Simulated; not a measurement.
**Point defects in W**

Start from an 8-atom supercell of W in the bcc (W type) structure (space group Im-3m, No. 229; a = 3.1545 Å) at its relaxed geometry.

One neutral defect a cell, atoms relaxed at fixed cell.

Method: PBEsol, spin-orbit coupling left out, earlier PAW set.

| change | largest displacement of a host atom from its site in the perfect cell | pressure |
|---|---|---|
| perfect supercell | – | -0.3 GPa |
| I on a W site | 0.06 Å | 11.2 GPa |
| Li interstitial (started 1.58 Å from the nearest host atom) | (withheld) | (withheld) |
| W interstitial (started 1.66 Å from the nearest host atom) | (withheld) | 81.1 GPa |
| Ir on a W site | 0.06 Å | (withheld) |

Question: What belongs in the blanks?

Answer: 
- Li interstitial (started 1.58 Å from the nearest host atom), largest displacement of a host atom from its site in the perfect cell: 0.35 Å
- Li interstitial (started 1.58 Å from the nearest host atom), pressure: 25.8 GPa
- W interstitial (started 1.66 Å from the nearest host atom), largest displacement of a host atom from its site in the perfect cell: 1.61 Å
- Ir on a W site, pressure: -2.6 GPa

The cell is small, so the values are those of an ordered compound at a high defect concentration; dilute-limit values will differ. With the W interstitial, several host atoms move far from their sites: the whole cell rearranges, so its values aren't those of an isolated self-interstitial. The Ir atom itself moves off the centre of its site, by more than any host atom in its cell. The final runs are not spin-polarised.
